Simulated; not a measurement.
# MnP-type NiSi (1 0 0) on Si0.75Ge0.25, ordered (0 0 1), Sb on 3 of 6 substrate sites at each interface (film strained to the substrate, started from cuts of the bulks and a machine-learned relaxation; slabs Ge15Si45Sb6 and Ni40Si30, which can lie off the formulas)

A periodic stack without vacuum, MnP-type NiSi (1 0 0) on Si0.75Ge0.25, ordered (0 0 1), Sb on 3 of 6 substrate sites at each interface (film strained to the substrate, started from cuts of the bulks and a machine-learned relaxation; slabs Ge15Si45Sb6 and Ni40Si30, which can lie off the formulas): substrate slab Ge15Si45Sb6, film Ni40Si30, surface cells [[0, 3], [-1, 0]] and [[5, 0], [0, 1]], film strained by -1.5 and -1.3 %, outermost planes Si/Si and Ni/Ni as cut, which need not be the usual terminations and can put a slab off its formula.

The start was prepared with a machine-learned potential, and the result is one local minimum, with the in-plane cell held and forces under 0.04 eV/Å; the film can end far from its bulk form.

Computed with PBE (plane waves to 420 eV, PAW). Scalar-relativistic, without spin–orbit coupling; the runs are not spin-polarised. Its k-point mesh 2×5×1, Fermi–Dirac width 0.05 eV.

* **interface area**: 91.8 Å²
* **period**: 25.17 Å
* **heights between the nearest atoms of the two slabs at the two interfaces**: 1.13 and 1.29 Å
* **Ni–Si contacts across the interfaces within 1.22 times the sum of covalent radii**: 19, mean 2.41 Å
* **Ni–Sb contacts across the interfaces within 1.22 times the sum of covalent radii**: 15, mean 2.58 Å
* **Sb–Si contacts across the interfaces within 1.22 times the sum of covalent radii**: 4, mean 2.83 Å
* **Si–Si contacts across the interfaces within 1.22 times the sum of covalent radii**: 2, mean 2.43 Å
* **hole barrier (PBE)**: 0.35 eV
* **electron barrier (PBE)**: 0.03 eV

```xyz
136
Lattice="16.5925 0.0004 0.4216 -0.0002 5.5328 0.0010 0.6552 -2.7724 25.1979" Properties=species:S:1:pos:R:3 pbc="T T T"
Ge     0.3411     0.6811     4.9200
Ge     5.8808     0.7217     5.1818
Ge    11.4592     0.7569     5.1262
Si     3.0474     3.4592     5.0534
Si     8.7191     3.4829     5.1418
Si    14.2104     3.4477     5.1056
Sb     2.4821     4.4910     0.6917
Sb     6.9470     5.1664     0.7731
Si    13.1588     4.7164     0.7456
Si     4.7685     2.0822     0.9430
Sb     9.3912     2.6781     1.0906
Si    15.5047     2.3514     1.0359
Ge     3.3664     0.8232     2.4028
Ge     8.6732     0.6223     2.5417
Ge    14.3158     0.6687     2.3119
Si     0.4404     3.4085     2.0450
Si     5.8898     3.4676     2.4637
Si    11.6444     3.5946     2.2065
Si     4.5212     4.8056     3.8210
Si    10.2009     4.7612     3.7464
Si    15.6700     4.8402     3.8109
Si     1.7223     2.1176     3.5759
Si     7.2994     2.1265     3.8277
Si    12.8492     2.0974     3.6477
Ge     0.2213     0.6965    10.4553
Ge     5.7560     0.6933    10.6377
Ge    11.2909     0.7684    10.6899
Si     2.9245     3.4961    10.5876
Si     8.5162     3.4885    10.5550
Si    14.1116     3.3947    10.7895
Si     1.6695     4.8312     6.3871
Si     7.2720     4.8113     6.5157
Si    12.8170     4.8212     6.4919
Si     4.4224     2.1295     6.4638
Si    10.0497     2.1248     6.5420
Si    15.5093     2.1300     6.6361
Ge     3.0354     0.7056     7.8077
Ge     8.6163     0.7191     7.8891
Ge    14.1216     0.6707     7.9804
Si     0.2587     3.4570     7.6856
Si     5.7927     3.4769     7.8531
Si    11.4183     3.5055     7.9046
Si     4.3757     4.8261     9.2303
Si     9.9870     4.8378     9.2699
Si    15.4631     4.8165     9.4521
Si     1.6200     2.1331     9.1294
Si     7.1476     2.0974     9.2264
Si    12.7374     2.1253     9.3220
Si     1.4371     4.8044    11.9730
Si     7.1521     4.7581    12.0013
Si    12.6826     4.8239    11.9926
Si     4.3171     2.1363    11.9432
Si     9.7815     2.1565    12.0166
Si    15.4934     2.1069    12.3129
Ge     2.7521     0.8299    13.2434
Ge     8.3369     0.7941    13.4257
Ge    14.1665     0.4645    13.4941
Si     0.0813     3.4793    13.4890
Si     5.7675     3.3828    13.3566
Si    11.1041     3.6571    13.2604
Sb     4.3387    -0.5569    14.8385
Sb    10.1169    -0.3077    15.1449
Si    14.8839    -1.0452    15.2717
Si     1.8634     2.4844    14.7413
Si     6.7607     1.8588    14.9000
Sb    12.5382     2.1189    14.6934
Ni     6.6906    -1.7208    19.2656
Ni     9.9667    -1.6983    19.2457
Ni    13.2656    -1.7382    19.1752
Ni    16.6523    -1.7267    19.1959
Ni     3.2774    -1.7554    18.9080
Ni     6.8252    -2.3930    16.7354
Ni     9.7906    -2.3577    16.6557
Ni    13.4509    -2.3569    16.6648
Ni    16.5536    -2.4061    16.4468
Ni     3.3776    -2.3741    16.3516
Ni     5.4285     0.9539    16.5764
Ni     8.2031     1.0618    16.7245
Ni    11.6404     1.0542    16.7382
Ni    14.9445     0.9650    16.6958
Ni     1.7119     1.1411    16.5331
Ni     4.9848     0.3251    19.1802
Ni     8.3495     0.3583    19.4002
Ni    11.6023     0.3367    19.2389
Ni    14.9450     0.3344    19.3736
Ni     1.6604     0.3258    18.9392
Si     6.7098     1.6299    18.3963
Si     9.9277     1.6284    18.2591
Si    13.3221     1.5749    18.2763
Si    16.5323     1.6215    18.2371
Si     3.4715     1.5477    17.9391
Si     5.0812    -1.2316    17.5002
Si     8.3086    -1.0302    17.6139
Si    11.6141    -1.2175    17.4867
Si    15.0403    -1.1061    17.6551
Si     1.6505    -1.0883    17.0795
Ni     6.3379    -1.6777    24.3102
Ni    10.0181    -1.6366    24.2804
Ni    13.2713    -1.7464    24.5024
Ni    16.4526    -1.6716    24.3693
Ni     3.0664    -1.8354    24.1043
Ni     6.5600    -2.4372    21.8305
Ni    10.0115    -2.4060    21.8633
Ni    13.2704    -2.4200    21.7332
Ni    16.5357    -2.4236    21.8611
Ni     3.1438    -2.4516    21.4981
Ni     4.8360     1.0136    21.7694
Ni     8.3167     1.0344    21.9911
Ni    11.6483     1.0745    21.9619
Ni    14.9548     1.0376    21.9501
Ni     1.4781     1.0356    21.5735
Ni     4.6293     0.3135    24.2987
Ni     8.2922     0.4275    24.4639
Ni    11.8623     0.4251    24.6036
Ni    14.8681     0.3970    24.5748
Ni     1.4125     0.3225    24.3207
Si     6.4473     1.5106    23.5136
Si    10.0647     1.6714    23.6633
Si    13.3287     1.7453    23.5377
Si    16.5031     1.7056    23.7118
Si     3.0318     1.5758    23.2040
Si     6.6260    -0.2033    20.9580
Si    10.0029    -0.2259    21.0137
Si    13.2537    -0.2213    20.9185
Si    16.5617    -0.2900    20.9630
Si     3.2037    -0.2492    20.6580
Si     4.7528    -1.2175    22.6445
Si     8.2290    -1.2043    22.8920
Si    11.7255    -1.1039    22.8965
Si    14.8204    -1.1531    22.8836
Si     1.5560    -1.1250    22.5579
Si     4.9221     2.5537    20.0641
Si     8.3438     2.5470    20.2809
Si    11.5945     2.5057    20.1685
Si    14.9606     2.5319    20.1740
Si     1.6093     2.4722    19.7900
```
